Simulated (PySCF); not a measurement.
PySCF 2.14.0, WB97X/def2-svp, df: B(H)2(Me)(HNMe2) (BC.CNC), 17 atoms. The geometry is a generated start, not checked to be a minimum at this level.

task: energy
method: wb97x
basis: def2-svp
two-electron scheme: density fitting
mol.max_memory: 3000 MB
mf.max_cycle: 100
mf.init_guess: minao (default)
mf.DIIS: CDIIS (default)
mf.diis_space: 8 (default)
mf.conv_tol: 1e-09 (default)
mf.grids.level: 3 (default)
basis functions: 130
grid points: 188000

```xyz
17

B     -0.3880    -0.6560    -0.8781
H      0.5814    -1.3108    -1.1110
H     -1.3694    -1.3194    -0.7193
C     -0.6368     0.5531    -1.9329
H     -1.3393     1.2976    -1.5558
H     -1.0683     0.1620    -2.8503
H      0.2707     1.0813    -2.2233
C      1.0707     0.8831     0.6228
N     -0.1160     0.0369     0.6032
C     -0.0633    -0.9584     1.6667
H      1.2311     1.3271     1.6098
H      1.9349     0.2771     0.3584
H      0.9677     1.6731    -0.1144
H     -0.9372     0.6217     0.7403
H      0.0229    -0.4924     2.6531
H      0.7985    -1.6029     1.4989
H     -0.9595    -1.5731     1.6320
```

One run each on 2 threads, 1 BLAS thread. Values of level_shift (Hartree) tried: 0 (default), 0.1, 0.3, 1.

Question: How does the count of Fock builds change with level_shift (Hartree), and where is it least?

Answer: Fewest Fock builds, within one of each other: 0 (default) with 11, 0.1 with 12. The count rises to 23 at 1. All converge to one solution.

```tsv
level_shift (Hartree)	Fock builds	end
0 (default)	11	same solution
0.1	12	same solution
0.3	14	same solution
1	23	same solution
```
